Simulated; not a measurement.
## Worked sum: energy of one form of NbO2 over another

This concerns the energy of one form of NbO2 over another. The value is E(A) − E(B), in meV per atom.

A: NbO2 (I4₁/a), 48 atoms in the cell; spin state with PBE: run without spin. Conventional cell: a = 13.793 Å, b = 13.793 Å, c = 6.040 Å, α = 90.00°, β = 90.00°, γ = 90.00°.

B: NbO2 (rutile, P4₂/mnm), 6 atoms in the cell; metallic (partly filled levels) with PBE; spin state with PBE: run without spin. Conventional cell: a = 4.964 Å, b = 4.964 Å, c = 2.918 Å, α = 90.00°, β = 90.00°, γ = 90.00°.

The program with PAW potentials; structures come from PBE relaxations, nuclei static, no net charge. The program runs with its PAW set soft_1. Other levels take these structures. The lattices are those relaxed with PBE, so at other levels the solids can be strained, which adds to the spread. Larger cells are relaxed from a start prepared with the learned potential CHGNet, on a coarser mesh till forces fall under 0.03 eV/Å, which some starts already meet. A dispersion term (D3(BJ), or D4 for r2SCAN) was computed beside these levels and is taken off wherever the name lacks it. Space groups of crystals are read within 0.01 Å. No Hubbard U is applied.

Total energies of the cells in eV, at zero smearing width. They compare only within one column; the weights balance every element.

```json
[
 {"cell": "A: NbO2 (I4₁/a)", "atoms": "48", "weight": "+1", "PBE": "-91037.72242", "PBE+D3(BJ)": "-91050.04685"},
 {"cell": "B: NbO2 (rutile)", "atoms": "6", "weight": "−8", "PBE": "-11379.55322", "PBE+D3(BJ)": "-11381.08939"}
]
```

PBE: (-91037.72242) − 8 × (-11379.55322) = -1.297 eV; dividing by 48 atoms gives -27 meV/atom.

PBE+D3(BJ): (-91050.04685) − 8 × (-11381.08939) = -1.332 eV; dividing by 48 atoms gives -28 meV/atom.

What follows from the PBE value: Against the thermal energy at 300 K, k_BT = 25.9 meV, the difference of 27.0 meV per atom is 1.0 k_BT. To turn the order at 1000 K, where k_BT = 86.2 meV, the higher one would need 0.31 k_B per atom more entropy.
